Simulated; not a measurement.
The parent structure is Cs2AgBiBr6 (space group Fm-3m, No. 225; a = 11.4791 Å). Axes: x, y, z lie along the cube axes.

Calculations: PBE (PAW; 420 eV plane waves; no spin-orbit coupling).

The change: tensile biaxial strain of 1.50 % in the plane normal to [001], as in epitaxy on a mismatched substrate; the out-of-plane cell vector and the atoms relax.

**Question.** How does this affect the in-plane stress?

**Answer.** The mean in-plane stress (compression positive) amounts to -0.4 GPa.

**Question.** How does this affect the ratio −ε⊥/ε∥?

**Answer.** The ratio −ε⊥/ε∥ amounts to 0.91.

Stability against distortions was not tested.
